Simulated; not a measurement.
Input and output of a self-consistent single point for Rb2ZnF4 (I4/mmm, 7 atoms in the cell) (unnamed code)

Computed with LDA (PW92), default PAW files made with PBE (plane waves; the unnamed code).

The input file:

Unnamed-code input:
```yaml
# Rb2ZnF4
crystal:
  lattice:
    - [-2.06758900, 2.06758900, 6.86179400]
    - [2.06758900, -2.06758900, 6.86179400]
    - [2.06758900, 2.06758900, -6.86179400]
  atoms:
    - { symbol: Rb, position_ang: [-0.00000000, 0.00000000, 4.84428933] }
    - { symbol: Rb, position_ang: [-0.00000000, 0.00000000, 8.87929867] }
    - { symbol: Zn, position_ang: [0.00000000, 0.00000000, 0.00000000] }
    - { symbol: F, position_ang: [-0.00000000, 0.00000000, 2.02752289] }
    - { symbol: F, position_ang: [-0.00000000, 0.00000000, 11.69606511] }
    - { symbol: F, position_ang: [0.00000000, 2.06758900, 0.00000000] }
    - { symbol: F, position_ang: [2.06758900, 0.00000000, 0.00000000] }
basis:
  ecutwfc: 420.0
kpoints:
  mp_grid: { grid: [8, 8, 8] }
hamiltonian:
  xc: lda
  pseudopotentials: { kind: paw }
scf:
  occupations: { method: fixed }
output:
  forces: true
  eigenvalues: true
  stress: true
```

Output, abridged:

```
WARN dft: RAYON_NUM_THREADS=1 ignored (pool sized by the plan → 1); use --threads N
basis.fft_grid_basis auto: the FFT boxes are laid along the combinations [[1, 0, 1], [0, 1, 1], [0, 0, 1]] of the cell's own vectors, 4.135, 4.135 and 7.459 Å …
Pseudopotentials: kind: paw
Pseudopotential: Rb, paw, valence charge 9
Pseudopotential: Zn, paw, valence charge 12
Pseudopotential: F, paw, valence charge 7
Crystal: 7 atoms, lattice volume = 117.335 Å³
Basis set: ecut = 420 eV, 2275 PW (Γ), FFT grids on a1+a3, a2+a3, a3
Bands: 36, of which v1, the nominal top of the filled ones, is band 29 counted from 1 (28 counted from 0)
Symmetry: 16 space group operations
Space group: I4/mmm (ITA 139), of the structure as read, at distance tolerance 4.9e-5 Å
k-points: 59 of 512
PAW frozen core: Rb, regenerated for the run's functional, and the local potential with it
PAW frozen core: Zn, regenerated for the run's functional, and the local potential with it
PAW frozen core: F, regenerated for the run's functional, and the local potential with it
Initial density: superposition of atomic densities (neutral atoms: chi_scale 0, normalization atom), corrected by the library's trained network
Initial wavefunctions: pseudopotential atomic-orbital guess
Eigensolver: davidson
Functional: x = slater, c = lda
SCF iter   1: F=—  HF=-12770.144835 eV  |F-HF|=—  |Δ(HF+E_count)|=         —  Δρ=1.78e-2  dr2=2.65e-1  ethr=1.77e-3  ⟨swp⟩=5.0  Hψ=8482  notcnv=0  defer=276
all-band conjugate gradients solve this SCF's bands
preconditioner: auto → Resta (q_TF=auto, 2.426 Å⁻¹)
SCF iter   2: F=—  HF=-12770.072806 eV  |F-HF|=—  |Δ(HF+E_count)|=   7.20e-2  Δρ=5.15e-3  dr2=9.63e-3  ethr=4.57e-4  ⟨swp⟩=2.0  Hψ=4256  notcnv=0  defer=283
SCF iter   3: F=—  HF=-12770.070383 eV  |F-HF|=—  |Δ(HF+E_count)|=   2.42e-3  Δρ=2.01e-3  dr2=2.63e-3  ethr=1.66e-5  ⟨swp⟩=2.0  Hψ=3597  notcnv=0  defer=295
SCF iter   4: F=—  HF=-12770.069914 eV  |F-HF|=—  |Δ(HF+E_count)|=   4.68e-4  Δρ=8.89e-4  dr2=5.24e-4  ethr=4.53e-6  ⟨swp⟩=2.0  Hψ=2843  notcnv=0  defer=295
SCF iter   5: F=—  HF=-12770.069742 eV  |F-HF|=—  |Δ(HF+E_count)|=   1.73e-4  Δρ=1.37e-4  dr2=2.01e-5  ethr=9.04e-7  ⟨swp⟩=2.0  Hψ=3084  notcnv=0  defer=182
SCF iter   6: F=—  HF=-12770.069757 eV  |F-HF|=—  |Δ(HF+E_count)|=   1.51e-5  Δρ=5.36e-5  dr2=2.54e-6  ethr=3.47e-8  ⟨swp⟩=2.0  Hψ=2987  notcnv=0  defer=136
SCF iter   7: F=—  HF=-12770.069756 eV  |F-HF|=—  |Δ(HF+E_count)|=   5.54e-7  Δρ=2.66e-5  dr2=5.93e-7  ethr=4.39e-9  ⟨swp⟩=2.1  Hψ=3203  notcnv=0  defer=136
SCF iter   8: F=-12770.069756 eV  HF=-12770.069756 eV  |F-HF|=4.09e-8  |Δ(HF+E_count)|=   3.39e-8  Δρ=6.22e-6  dr2=6.17e-8  ethr=1.72e-10  ⟨swp⟩=10.7  Hψ=12562  notcnv=0
SCF 1 converged in 8 iterations: F = -12770.069756 eV  dr2 = 6.17e-8
SCF converged after 8 iterations
Free energy (F): -12770.069756 eV
Harris-Foulkes:  -12770.069756 eV  (|F-HF|=4.09e-8)
Internal energy: -12770.069756 eV  (E = F + TS)
E sigma→0 (E₀):  -12770.069756 eV
Fermi energy:    3.183737 eV
--- Per-component energies (eV) ---
  E_band       = -244.011807
  E_kinetic    = 1338.036318
  E_local      = -6012.168387  (includes V_loc(G=0)·N_el)
  E_nonlocal   = 1283.621745
  E_hartree    = 2317.986711
  E_xc         = -705.133017
  E_vxc        = -729.810118  (∫ρ·V_xc dr)
  E_paw        = -7561.412540  (= ΣΔE_a)
  E_vpaw       = -759.679747  (= ΣTr[D̂ρ^β])
  E_aug_tail   = 0.007744  (compensation charges beyond the density's cutoff)
  E_ewald      = -3433.560995
  E_core_change = 2.552667  (= ΣΔE_core)
  E_smearing   = -0.000000  (= −TS)
  E_closure    = -0.000000  (closes the sum)
  Σ components = -12770.069756   (vs F -12770.069756, Δ=0.00e0)
--- Forces (eV/Å), atoms counted from 1 ---
  atom   1  Rb     0.00000000    -0.00000000     0.17580768
  atom   2  Rb     0.00000000    -0.00000000    -0.17580768
  atom   3  Zn     0.00000000     0.00000000     0.00000000
  atom   4  F      0.00000000    -0.00000000    -0.25517031
  atom   5  F      0.00000000     0.00000000     0.25517031
  atom   6  F      0.00000000     0.00000000    -0.00000000
  atom   7  F      0.00000000     0.00000000     0.00000000
  max |Σ_I F_I| component: 1.03e-18 eV/Å
--- Stress (GPa, compression-positive) ---
       -4.092530       0.000000       0.000000
        0.000000      -4.092530      -0.000000
        0.000000      -0.000000      -4.824219
  P = ⅓ Tr σ = -4.3364 GPa (-43.364 kbar)
  The stress holds the Pulay correction. Without it, at fixed plane waves, as pw.x and ABINIT print it: P = -4.9452 GPa
--- Band table (eV; the first three rows and the last of 59) ---
  k-point 0: bands = ["-20.3899", "-20.2719", "-17.4371", "-17.0156", "-16.5927", "-16.5612", "-4.7324", "-4.4360", "-4.4360", "-4.3577", "-4.3577", "-4.2859", "-0.8547", "-0.4357", "-0.4357", "-0.2299", "-0.2299", "-0.1170", "0.1868", "0.1932", [...]
  k-point 1: bands = ["-20.3692", "-20.2663", "-17.4048", "-17.0390", "-16.6004", "-16.5747", "-4.7505", "-4.5115", "-4.4322", "-4.3806", "-4.3229", "-4.2506", "-0.8725", "-0.8524", "-0.8205", "-0.3877", "-0.2906", "-0.2104", "0.3292", "0.6980", [...]
  k-point 2: bands = ["-20.3220", "-20.2557", "-17.3199", "-17.0949", "-16.6092", "-16.6033", "-4.7809", "-4.6878", "-4.4756", "-4.4391", "-4.3687", "-4.2289", "-1.5321", "-1.3267", "-0.9110", "-0.5612", "-0.4709", "-0.4069", "0.5609", "1.2713", [...]
  k-point 58: bands = ["-20.3452", "-20.3170", "-17.4518", "-17.0156", "-16.5743", "-16.5617", "-4.7244", "-4.5180", "-4.5180", "-4.3109", "-4.2687", "-4.2687", "-0.9290", "-0.4276", "-0.4276", "-0.2396", "-0.2396", "-0.1170", "0.1868", "0.5165", [...]
```

The run converged in 8 iterations.

The starting cell comes from a database of computed structures (which also holds hypothetical and non-ambient phases and stackings), without a prior relaxation at this level. Its lattice was rescaled by up to half a per cent. With a pressure of about -4 GPa the cell is away from its equilibrium volume at this level. The unnamed code's pressure includes its estimate of the finite-basis (Pulay) stress. Without the estimate this run gives -4.95 GPa.
